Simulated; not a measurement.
# H on the 1x1 (001) surface of tetragonal WSi2 (cut with top plane Si), one in a 2x2 cell, started at the site 'top Si'

All values below come from PBE (plane waves to 420 eV, PAW).

Set-up: 25 atoms, 6.4 Å thick at the start under the adsorbate (thin: gaps and levels are the slab's own); mesh 5x5x1; 0.1 eV smearing; dipole correction on; 12 atoms held, the rest relaxed; held to the start's symmetry, so lower structures may exist; no spin, no spin-orbit, no U, no dispersion correction. At the end it is bonded to Si. In PBE it is, or lies within 0.03 eV of, the lowest of the starts that converged.

* **adsorption energy against ½ H2(g)**: -579 meV
* **work function of the top face**: 4.51 eV
* **change of the work function**: 0.031 eV
* **change of the step from the bottom to the top vacuum level, against the clean slab**: 0.049 eV
* **energy released by relaxation**: 0.044 eV
* **height of the binding atom over the mean of the host atoms within 0.3 Å of the top one**: 1.546 Å
* **nearest host atoms of the binding atom**: Si at 1.50 Å, Si at 3.58 Å, Si at 3.58 Å
* **largest move of a host atom**: 0.07 Å
* **cost**: around 4 core-minutes (rough)

A negative adsorption energy means that the adsorbate is more stable on the surface than in its reference.
